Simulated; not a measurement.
```yaml
crystal:
  lattice:
    - [18.00000, 0.00000, 0.00000]
    - [0.00000, 17.00000, 0.00000]
    - [0.00000, 0.00000, 6.91010]
  atoms:
    - { symbol: Au, position: [0.32003, 0.50000, 0.68244] }
    - { symbol: Au, position: [0.36033, 0.41461, 0.00000] }
    - { symbol: Au, position: [0.36033, 0.58539, 0.00000] }
    - { symbol: Au, position: [0.41001, 0.33497, 0.31756] }
    - { symbol: Au, position: [0.39492, 0.50000, 0.34020] }
    - { symbol: Au, position: [0.41001, 0.66503, 0.31756] }
    - { symbol: Au, position: [0.44746, 0.40365, 0.65980] }
    - { symbol: Au, position: [0.44746, 0.59635, 0.65980] }
    - { symbol: Au, position: [0.50000, 0.32923, 0.00000] }
    - { symbol: Au, position: [0.50000, 0.50000, 0.00000] }
    - { symbol: Au, position: [0.50000, 0.67077, 0.00000] }
    - { symbol: Au, position: [0.55254, 0.40365, 0.34020] }
    - { symbol: Au, position: [0.55254, 0.59635, 0.34020] }
    - { symbol: Au, position: [0.58999, 0.33497, 0.68244] }
    - { symbol: Au, position: [0.60508, 0.50000, 0.65980] }
    - { symbol: Au, position: [0.58999, 0.66503, 0.68244] }
    - { symbol: Au, position: [0.63967, 0.41461, 0.00000] }
    - { symbol: Au, position: [0.63967, 0.58539, 0.00000] }
    - { symbol: Au, position: [0.67997, 0.50000, 0.31756] }
```

Computed with PBE (plane waves to 420 eV, PAW). Mesh 1×1×10. No spin polarisation. It repeats along c; a and b span vacuum. A model structure. Only distortions within the start's symmetry and period were free. Values not marked SOC lack spin–orbit coupling. Buckling under compression is shut out by symmetry and the short period.

Question: Say what this body is, and give its properties.

Answer: Bare Au wire along [111], 19 atoms a period. An idealised model, cut from the bulk lattice.
| Item | Result |
|---|---|
| largest distance between nuclei across the axis | 6.48 Å |
| energy over the bulk Au | +546 meV/atom |
| PBE gap | none (under 0.01 eV) |
| work function (PBE) | 5.03 eV |
| axial stiffness dF/dε | 41 nN |
